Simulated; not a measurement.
GeO2: point defects

The reference is a 12-atom supercell of GeO2 in the rutile structure (space group P4_2/mnm, No. 136; a = 4.4105 Å, c = 2.8702 Å) at its relaxed geometry.

One neutral defect a cell, atoms relaxed at fixed cell.

All numbers come from Kohn–Sham DFT with the r2SCAN functional, run with PAW and 500 eV plane waves, no spin-orbit coupling.

```csv
variant,largest displacement of a host atom from its site in the perfect cell,pressure
perfect supercell,–,0.0 GPa
Ge vacancy,0.25 Å,5.4 GPa
O interstitial (started 1.67 Å from the nearest host atom),0.20 Å,16.4 GPa
"Co on a Ge site, symmetric start (arrangement A)",0.01 Å,-3.7 GPa
Co on a Ge site (arrangement B),0.01 Å,-3.7 GPa
```

The cell is small, so the values are those of an ordered compound at a high defect concentration; dilute-limit values will differ. Defects with a symmetric start kept the site's symmetry and may sit on a saddle; the others started slightly shaken. Seeded moments were not kept for O interstitial (started 1.67 Å from the nearest host atom). No Hubbard U is applied and the magnetic state is the run's own (CoGe3O8 magnetic); small cells can't hold the antiferromagnetic order that many such compounds have, so gaps and moments can be off.
